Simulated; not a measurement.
Starting geometry of a relaxation of a model of amorphous Si$_{26}$O$_{46}$, as a machine-learned potential (CHGNet) left it. It is a model cell: composition and starting density were chosen by hand, and all elements were melted together. Formal charges leave 12 electrons over.

```xyz
72
Lattice="10.2755 0.0000 0.0000 0.0000 10.2755 0.0000 0.0000 0.0000 10.2755" Properties=species:S:1:pos:R:3 pbc="T T T"
Si     6.0372     3.3618     1.8352
Si     7.3814     7.2720     3.5461
Si     8.0113     7.6448     8.7161
Si     2.7776     1.0992     9.1666
Si     6.7643     5.0528     9.5414
Si     1.7372     8.3388     2.4613
Si     3.9133     5.7664     9.5626
Si     1.7507     9.8312     4.3323
Si     1.9970     2.6542     3.6994
Si     4.8974    10.2090     1.1429
Si     2.3958     6.8727     5.2341
Si     9.5275     3.6202     3.7299
Si     6.7220     4.4734     4.6009
Si     9.6841     6.1630     1.8993
Si     3.1051     3.3999     0.9538
Si     4.5554     8.7261     2.8081
Si     8.3685     1.4084     2.1146
Si     1.2204     9.0232     9.8793
Si     9.5304     5.2691     9.0318
Si     3.9018     4.2409     5.5240
Si     3.9386    10.1007     6.7937
Si     1.8297     5.0629     7.4394
Si     8.8756     9.7807     4.6461
Si     3.3780     8.5285     9.3248
Si     7.0419     9.9831     7.0747
Si     7.7086    10.2227     9.9373
O      7.1481     6.0440     4.6084
O      5.5518     4.0890     5.7170
O      5.9442     7.8049     3.0171
O      8.6519     0.8940     0.5926
O      6.8517     1.9940     2.1427
O      1.3808     9.4005     1.2356
O      2.0219     3.2392     2.1536
O      2.7316     5.9437     8.4703
O      0.6462     3.2013     4.4871
O      8.1073     0.1817     5.9318
O      8.2691     8.2889     4.4625
O      9.2969     6.7290     8.2883
O      5.5448     0.0363     6.4984
O      0.1993     9.7989     4.9785
O      1.3312     0.3712     9.2578
O      7.2537     8.3817     7.4531
O      9.7621     5.5129     0.3776
O      3.2774     4.9626     0.5558
O      8.5326     0.2734     3.2507
O      4.5608     2.8488     1.4180
O      0.5155     4.5169     8.2855
O      2.9898     9.8449     5.5046
O      7.3355     0.5622     8.4556
O      9.3804     2.6191     2.4473
O      1.3203     6.0389     6.2366
O      1.9192     1.0467     3.6452
O      5.9622     4.2411     3.1773
O      2.9338     3.9768     6.8513
O      3.2785     7.7100     2.3706
O      9.7860     5.0618     3.0769
O      6.3509     9.8302     0.4576
O      3.6409     5.7657     4.9947
O      8.2518     6.9097     2.1884
O      7.0314     6.6751     9.5997
O      3.3695     3.1447     4.4324
O      2.7182     2.5539     9.8827
O      5.2223     4.9559     8.9536
O      8.1445     3.6066     4.6471
O      3.3829     1.1412     7.6447
O      0.6872     7.1120     2.1944
O      3.8699     8.7869     7.7759
O      8.5436     8.8343     9.6990
O      3.9249     0.0604     9.9459
O      4.2691     7.3071     9.9977
O      8.1048     4.4403     8.7875
O      6.7400     4.2805     0.6991
```

Computed with PBE, scalar-relativistic without spin-orbit coupling (plane waves to 420 eV, PAW). Sampling: the zone centre alone; Fermi-Dirac width 0.02 eV; no spin polarisation. The cell may change its volume and shape.

Neighbours within Si-Si 2.60 Å, Si-O 1.90 Å, O-O 1.58 Å count as bonded. Two cations that share two anions don't count as bonded, nor two that share one unless they lie closer than Si-Si 2.38 Å.

### Question
What does the relaxation do?

### Answer
The energy falls by 59 meV/atom in 31 steps, and the largest force component goes from 3.44 to 0.022 eV/Å. Self-consistency was reached. The cell leaves its cubic shape, with lattice vectors (9.86, 0.04, -0.06), (0.04, 11.08, 0.14) and (-0.06, 0.14, 10.16) Å at the end. The volume changes by +2.4 %, to 1110.5 Å³ (the energy change holds a step of up to some meV/atom where a fresh plane-wave basis is taken at the new cell). Stress components of up to 0.1 GPa stay. Mean coordination at one set of cut-offs (Si counts its Si neighbours as well as O): Si 3.77 to 3.85, O 2.00 to 2.00. A later run seeded with moments lost them.

### Question
How do the atoms move (Å, apart from the cell's own change and a common shift)?

### Answer

```tsv
atom	dx	dy	dz
O69	-0.13	0.78	0.86
O32	-0.53	-0.30	0.39
O58	-0.08	-0.36	-0.47
Si11	0.07	-0.29	-0.48
O48	-0.38	0.01	0.40
O46	0.09	0.36	-0.38
Si10	-0.11	-0.43	-0.27
Si24	0.15	-0.12	0.45
O44	-0.37	-0.10	-0.29
O65	-0.07	-0.22	0.41
O41	-0.04	-0.07	0.47
O36	-0.29	-0.25	-0.25
Si21	-0.24	-0.12	0.36
Si18	0.00	0.12	0.42
O56	0.06	-0.32	-0.29
O67	-0.23	-0.05	0.36
O66	0.13	-0.25	0.31
Si4	-0.08	0.07	0.40
O71	0.07	0.39	-0.05
Si6	-0.05	-0.14	0.36
O34	0.13	0.13	-0.32
O45	-0.29	-0.09	-0.19
O70	-0.13	-0.30	0.13
O39	-0.23	-0.17	0.19
O47	0.04	0.29	-0.16
O72	0.24	0.23	0.05
O62	-0.32	0.07	-0.06
Si19	0.12	0.30	-0.07
O43	0.23	0.22	-0.07
O51	0.06	0.03	-0.32
O61	0.18	-0.25	0.08
O55	-0.01	0.27	-0.15
O50	0.07	-0.27	0.13
O57	-0.01	0.23	-0.19
O38	0.13	0.26	0.03
Si5	0.09	0.26	0.07
O49	0.19	-0.07	-0.19
O31	0.00	0.15	-0.22
Si22	0.06	0.14	-0.22
Si23	-0.15	-0.09	-0.20
O37	0.12	-0.06	-0.19
O40	-0.12	0.13	-0.16
Si16	0.01	0.03	0.23
Si9	0.14	-0.17	0.01
Si1	0.10	0.14	-0.13
O33	0.15	-0.14	0.02
Si20	0.05	-0.12	-0.15
Si15	-0.09	0.03	-0.16
Si12	0.09	-0.14	-0.09
Si3	0.07	0.14	0.09
O59	0.08	-0.16	-0.02
O54	0.01	0.12	-0.13
Si14	0.13	-0.12	0.01
O60	0.05	0.15	0.07
Si26	0.11	0.06	-0.11
O35	0.13	-0.09	-0.02
O52	0.14	-0.05	0.05
Si7	-0.11	-0.07	-0.09
O68	0.11	0.09	0.05
O63	0.05	0.12	0.07
O28	0.09	0.09	-0.03
Si13	0.09	0.05	-0.08
O64	0.11	0.07	-0.01
O27	0.07	-0.06	-0.09
Si25	-0.09	-0.09	-0.04
O42	-0.04	0.07	0.10
Si8	0.01	0.07	0.09
Si2	0.06	-0.08	-0.06
O30	0.06	0.04	-0.09
Si17	-0.04	-0.02	-0.08
O53	0.04	-0.06	-0.06
O29	0.01	-0.03	-0.01
```
